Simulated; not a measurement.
The reference is MoSe$_{2}$ in the 2H-MoS2 type structure (space group P6_3/mmc, No. 194; a = 3.3049 Å, c = 13.0914 Å; layered, stacked along the Cartesian z axis).

The values are results of an electronic-structure code, r2SCAN+rVV10, PAW, cutoff 500 eV, scalar-relativistic without spin-orbit coupling, earlier PAW set, not measurements.

One change was made to it. Results:

The band gap becomes zero (base: 0.98 eV); the c/a ratio decreases by 0.1936, from 3.961 to 3.768; the lattice parameter a shrinks by 0.392 Å (3.305 Å → 2.913 Å).

Problem. Which change produced these results?
A) pressure 75 GPa
B) pressure 30 GPa
C) pressure −1 GPa
D) pressure 3 GPa

Solution. A, pressure 75 GPa. For comparison, the lattice parameter a in the other runs: pressure 3 GPa gives 3.274 Å; pressure −1 GPa gives 3.316 Å; pressure 30 GPa gives 3.089 Å.

A case with no gap was solved on a k-mesh chosen for an insulator, which is coarse for it. Load acts through the strain it causes; cell and atoms are relaxed under it. Whether these cells are dynamically stable was not tested. No other phases were tried under pressure. The final runs are not spin-polarised. Gaps under 0.05 eV, about the width of the smearing, are given as zero. A zero or small gap of MoSe2 under pressure 30 GPa can be the functional's error rather than a property of the material.
